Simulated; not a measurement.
MgO under load (space group Fm-3m), PBE, rigid bands run with an electronic-structure code. Condition of this run: hydrostatic pressure of 18 GPa (compression positive) (the target of the relaxation). Band gap 5.70 eV, N_c = 5.76e18 cm⁻³ and N_v = 2.70e20 cm⁻³ at 300 K, conductivity masses of 0.391 mₑ (electrons) and 2.18 mₑ (holes). Take k_BT = 0.02585 eV.

**Question.** A film of it is 2 nm thick. Estimate the confinement energies in an infinite well.

**Answer.** ħ²π²/(2m t²) = 0.376 eV·nm²/(m/mₑ × t²) gives 240 meV for electrons and 43.1 meV for holes, so the gap would widen to about 5.98 eV. Finite barriers and nonparabolic bands lower this, and with several valleys or bands the heaviest mass along the normal sets the lowest level, not this average.

**Question.** Find the intrinsic carrier density and the intrinsic Fermi level.

**Answer.** n_i = √(N_c N_v) exp(−E_g/2k_BT) = 3.94e19 × exp(−110.24) = 5.2e-29 cm⁻³. The level lies (k_BT/2) ln(N_v/N_c) = 50 meV from mid-gap (positive towards the conduction band). Each 0.1 eV added to the gap lowers n_i by a factor of 6.9.

**Question.** What thermal injection velocity √(2k_BT/πm) limits a ballistic channel?

**Answer.** 8.60e6 cm/s for electrons and 3.64e6 cm/s for holes, a ratio of √(m_h/m_e) = 2.36, for dilute carriers.

Rigid bands with the computed gap; masses take one relaxation time for all states. Spin-orbit coupling is left out. Geometry: cell and atoms relaxed with PBEsol.
